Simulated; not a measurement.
Base system: NaNbO3 in the cubic perovskite structure (space group Pm-3m, No. 221; a = 3.948 Å; a model cell).

Method: r2SCAN, without spin-orbit coupling.

Carriers are added at fixed cell with a uniform background; the Fermi–Dirac width is that of 300 K.

One change was made to it. Results:

```csv
quantity,base,after
gap between the host's bands,2.09 eV,2.21 eV
Fermi level relative to the doped band's edge (positive inside the band; to 0.05 eV),–,+0.25 eV
gap character,"indirect, R → Γ","indirect, R → Γ"
```

**Question.** Name the change that was made.
A) electrons 5.0×10^21 cm⁻³
B) electrons 1.0×10^22 cm⁻³
C) electrons 7.0×10^21 cm⁻³
D) holes 1.0×10^22 cm⁻³
E) electrons 2.0×10^21 cm⁻³

**Answer.** E, electrons 2.0×10^21 cm⁻³. For comparison, the gap between the host's bands in the other runs: electrons 1.0×10^22 cm⁻³ gives 2.68 eV; holes 1.0×10^22 cm⁻³ gives 2.41 eV; electrons 5.0×10^21 cm⁻³ gives 2.39 eV; electrons 7.0×10^21 cm⁻³ gives 2.51 eV.

Charged cell with a jellium background: band edges are those of the host's band count, energies are not comparable with the neutral cell, and many-body gap narrowing is missing. No phonon test of stability was made. Many cubic perovskites are stable only at high temperature; tilts and polar distortions were not tested.
